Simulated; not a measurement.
Data:

```yaml
crystal:
  lattice:
    - [3.64823, 0.00000, 0.00000]
    - [1.82411, 3.15946, 0.00000]
    - [0.00000, 0.00000, 5.56437]
  atoms:
    - { symbol: Y, position: [0.66667, 0.66667, 0.75000] }
    - { symbol: Y, position: [0.33333, 0.33333, 0.25000] }
```

No spin polarisation.

All numbers come from PBEsol (PAW; 420 eV plane waves; no spin-orbit coupling). k-mesh 19×19×11 (Γ-centred); smearing 0.1 eV (Fermi–Dirac).

Q: Predict the band gap, pressure and space group.

A: The band gap is zero and the pressure (mean of the normal stresses, compression positive) is -0.9 GPa. The space group is P6_3/mmc (No. 194).

The cells carry an imposed strain or load. Stability against distortions was not tested. The final runs are not spin-polarised. The cell was made from Y in the hcp (Mg type) structure (space group P6_3/mmc, No. 194) by this change: biaxial strain +1.50 %, plane normal [001], relaxed out of plane.
